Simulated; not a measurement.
Base system: MgSe in the rock salt structure (space group Fm-3m, No. 225; a = 5.450 Å). Axes: x, y, z lie along the cube axes.

Structures relaxed with plane-wave PAW DFT at the PBEsol level (unnamed code 420 eV), spin-orbit coupling left out.

Base:

Simulated powder pattern, Cu Kα1, λ = 1.54056 Å (kinematic, ideal powder, no thermal factors, no anomalous dispersion; the 10 strongest lines at most, above 2 %, up to 2θ = 90°):

| 2θ (°) | I/Imax (%) | hkl |
|---|---|---|
| 28.34 | 51 | (111) |
| 32.84 | 100 | (200) |
| 47.13 | 71 | (220) |
| 55.91 | 23 | (311) |
| 58.63 | 24 | (222) |
| 68.86 | 11 | (400) |
| 76.07 | 9.5 | (331) |
| 78.41 | 31 | (420) |
| 87.65 | 23 | (422) |

After one change:

Simulated powder pattern, Cu Kα1, λ = 1.54056 Å (kinematic, ideal powder, no thermal factors, no anomalous dispersion; the 10 strongest lines at most, above 2 %, up to 2θ = 90°):

| 2θ (°) | I/Imax (%) |
|---|---|
| 28.29 | 78 |
| 32.67 | 51 |
| 32.84 | 100 |
| 47.01 | 72 |
| 47.13 | 36 |
| 55.88 | 23 |
| 58.53 | 37 |
| 78.04 | 16 |
| 78.32 | 15 |
| 87.56 | 23 |

What was done to the base?
(A) uniaxial strain ε_zz = −1.00 %
(B) uniaxial strain ε_zz = +0.50 %
(C) uniaxial strain ε_zz = +2.50 %
(D) uniaxial strain ε_zz = −0.50 %

B, uniaxial strain ε_zz = +0.50 %. Its volume per atom is 20.33 Å³ against 20.23 Å³, and its space group is I4/mmm (No. 139).

Stability against distortions was not tested.
